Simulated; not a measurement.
Base system: VO$_{2}$ in the rutile structure (space group P4_2/mnm, No. 136; a = 4.584 Å, c = 2.839 Å; ferromagnetic). Axes: x, y, z lie along a, b, c of the conventional cell.

(Cell as relaxed with PBE.)

Levels (PAW): PBE (420 eV, no spin-orbit coupling); r2SCAN (500 eV, no spin-orbit coupling).

Each level relaxes its own structure.

```
base                      PBE    r2SCAN
-------------------  --------  --------
volume per atom       9.94 Å³   9.72 Å³
lattice parameter a  458.4 pm  454.0 pm
band gap                 zero      zero
largest site moment   0.83 μB   0.89 μB
```

One thing is altered: compressive biaxial strain of 0.96 % in the plane normal to [001], as in epitaxy on a mismatched substrate; the out-of-plane cell vector and the atoms relax.

| quantity | PBE | r2SCAN |
|---|---|---|
| shortest interatomic distance | 192.2 pm | 190.9 pm |
| largest site moment | 0.83 μB | 0.88 μB |
| pressure (mean of the normal stresses, compression positive) | 2.7 GPa | 3.0 GPa |

PBE's shortest interatomic distance lies 1.3 pm above r2SCAN's (0.7 %); PBE's largest site moment lies 0.05 μB below r2SCAN's; PBE's pressure lies 0.3 GPa below r2SCAN's. Neither level is exact; r2SCAN is the comparison here, not a measurement.

Other magnetic orders, which the real material may have, were not ruled out. Without a gap, meshes like the base's 10×10×16 leave anisotropic stresses uncertain by several tenths of a GPa, and small strain energies with them. No phonon test of stability was made. No Hubbard U is applied, and correlation can decide whether such a compound is a metal.
